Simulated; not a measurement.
**Short convergence ladders for MoSe2 (R3m, 3 atoms in the cell)**

```
MoSe2
1.0
    1.65177     0.95365     6.82549
   -1.65177     0.95365     6.82549
    0.00000    -1.90730     6.82549
Mo Se
1 2
Direct
  0.66676   0.66676   0.66676
  0.41385   0.41385   0.41385
  0.25306   0.25306   0.25306
```

Base method: LDA (PW92), default PAW files made with PBE (plane waves).

Base settings: basis.ecutwfc = 420 eV; kpoints.mp_grid.grid = 9 9 9; hamiltonian.xc = lda; hamiltonian.pseudopotentials = {kind: paw} (the program's default PAW files); scf.occupations.method = fermi_dirac; scf.occupations.width = 0.02 eV.

**The force threshold of a relaxation**

On MoSe₂ (R3m, 3 atoms in the cell): one atom moved by 0.15 angstrom.

In this ladder: relax = atoms.

The mesh stays at the base's, so the ladder's end is converged at best in this setting alone.

Only quantities that move along the ladder and can be compared are tabulated.

| relax.f_tol | largest force left (eV/Å) | relaxation steps |
|---|---|---|
| 0.2 eV/Å | 0.0367 | 4 |
| 0.05 eV/Å | 0.0387 | 4 |
| 0.02 eV/Å | 0.0108 | 5 |
| 0.001 eV/Å | 0.0002 | 7 |

Coarsest relax.f_tol in this ladder that leaves no force above 0.02 eV/Å: 0.02 eV/Å, with 0.0108 eV/Å left. The force left has zero as its limit, so it shows how far the relaxation went, not an error of the method.

**The dielectric constant against shifted meshes**

In this ladder: scf.occupations.method = fixed; scf.occupations.width = default; kpoints.mp_grid.shift = 0.5 0.5 0.5; dielectric = true; dielectric.field_mesh = kpoints.

Only quantities that move along the ladder and can be compared are tabulated.

| kpoints.mp_grid.grid | largest Born charge (magnitude of the mean of the diagonal; Mo's is negative here) (e) | mean ε∞ |
|---|---|---|
| 3 3 3 | 1.573 | 10.907 |
| 4 4 4 | 1.395 | 11.525 |
| 5 5 5 | 1.438 | 11.959 |
| 11 11 11 | 1.470 | 12.547 |

Coarsest kpoints.mp_grid.grid that holds the mean ε∞ within 0.5 : not settled: the last two steps still differ by 0.59 , over half the tolerance, so the ladder does not show it.

Coarsest kpoints.mp_grid.grid that holds the largest Born charge (mean of the diagonal) within 0.05 e: not settled: the last two steps still differ by 0.033 e, over half the tolerance, so the ladder does not show it.

The dielectric constant is not shown to be converged to 2 % within this ladder.

On the base run: the starting cell comes from a database of computed structures (which also holds hypothetical and non-ambient phases and stackings), without a prior relaxation at this level. Its lattice was rescaled by up to half a per cent. In the base run, with a pressure of about -4 GPa the cell is away from its equilibrium volume at this level.

Keys are those of the program.
